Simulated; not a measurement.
Data:

End structure of the (100) surface of polar orthorhombic HfO2 (a metastable polymorph) in its 1x1 cell (cut with top plane 2 O, bottom plane 2 O), relaxed from an ideal cut (the real face may reconstruct), outermost plane spacing 0.22 Å in the ideal cut (one of several cuts of this face), with 2 O a cell over the bulk's ratio, from a spin-polarised start:

```
CELL_PARAMETERS angstrom
      5.06908     0.00000     0.00000
      0.00000     5.10122     0.00000
      0.00000     0.00000    27.00000
ATOMIC_POSITIONS crystal
  O  0.52472 0.03282 0.30087
  O  0.49243 0.51099 0.31218
  O  0.02540 0.06746 0.32210
  Hf 0.27803 0.78575 0.34718
  Hf 0.72179 0.26985 0.35516
  O  0.94544 0.60668 0.37442
  O  0.47090 0.01477 0.39779
  O  0.47990 0.51345 0.40925
  O  0.95076 0.10856 0.42227
  Hf 0.74977 0.76250 0.44384
  Hf 0.27803 0.25844 0.45723
  O  0.07381 0.61002 0.47736
  O  0.54623 0.00387 0.49392
  O  0.54623 0.50387 0.50608
  O  0.07381 0.11002 0.52264
  Hf 0.27803 0.75844 0.54277
  Hf 0.74977 0.26250 0.55616
  O  0.95076 0.60856 0.57773
  O  0.47990 0.01345 0.59075
  O  0.47090 0.51477 0.60221
  O  0.94544 0.10668 0.62558
  Hf 0.72179 0.76985 0.64484
  Hf 0.27803 0.28575 0.65282
  O  0.02540 0.56746 0.67790
  O  0.49243 0.01099 0.68782
  O  0.52472 0.53282 0.69913
```

Model: 26-atom slab, Hf8O18, 10.8 Å thick at the start, 5x5x1 mesh, Fermi-Dirac 0.025 eV, dipole correction, all atoms relaxed; held to the start's symmetry, so lower structures may exist; spin-polarised from one start with parallel moments (other orders not tried), ending with about 4.0 μB a cell, a value that depends on the mesh; orders that need a larger cell were not tried, no spin-orbit, no U. The slab shows no gap over 0.04 eV on its mesh.

Task: What is the computed work function of the top face (unnamed code with PBE)?

Result: 8.16 eV

Task: What is the computed ionisation potential (bulk valence edge below the top vacuum level) (PBE)?

Result: 8.23 eV
